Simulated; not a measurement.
## Worked sum: energy of one spin order of FePt (P4/mmm) over another

Consider the energy of one spin order of FePt (P4/mmm) over another. The value is E(A) − E(B), in meV per atom.

A: FePt (P4/mmm), 4 atoms in the cell; spin state with PBE: moments up on 1 and down on 1 atoms, net moment 0.0 μB a cell.
```
CELL_PARAMETERS angstrom
      2.75348     0.00000     0.00000
      0.00000     2.75348     0.00000
      0.00000     0.00000     7.36664
ATOMIC_POSITIONS crystal
  Fe 0.00000 0.00000 0.00000
  Pt 0.50000 0.50000 0.25000
  Fe 0.00000 0.00000 0.50000
  Pt 0.50000 0.50000 0.75000
```
Directions of the spins, in the order of the atoms (0 for none): + 0 - 0.

B: FePt (P4/mmm), 2 atoms in the cell; spin state with PBE: net moment 3.3 μB a cell.
```
CELL_PARAMETERS angstrom
      2.73068     0.00000     0.00000
      0.00000     2.73068     0.00000
      0.00000     0.00000     3.76353
ATOMIC_POSITIONS crystal
  Fe 0.00000 0.00000 0.00000
  Pt 0.50000 0.50000 0.50000
```

The program with PAW potentials; structures come from PBE relaxations, nuclei static, no net charge. The program runs with its PAW set soft_1. Other levels take these structures. The lattices are those relaxed with PBE, so at other levels the solids can be strained, which adds to the spread. The r2SCAN runs included a D4 dispersion term, which is taken off here; the LDA runs had none. Space groups of crystals are read within 0.01 Å. The runs are scalar-relativistic, without spin-orbit coupling. Spin states are those reached from the starting moments, not proven ground states.

Total energies of the cells in eV, at zero smearing width. They compare only within one column; the weights balance every element.

| cell | atoms | weight | r2SCAN | LDA |
|---|---|---|---|---|
| A: FePt (P4/mmm) | 4 | +1 | -34049.60124 | -33332.90273 |
| B: FePt (P4/mmm) | 2 | −2 | -17024.82374 | -16666.42948 |

r2SCAN: (-34049.60124) − 2 × (-17024.82374) = 0.046 eV; dividing by 4 atoms gives 12 meV/atom.

LDA: (-33332.90273) − 2 × (-16666.42948) = -0.044 eV; dividing by 4 atoms gives -11 meV/atom.
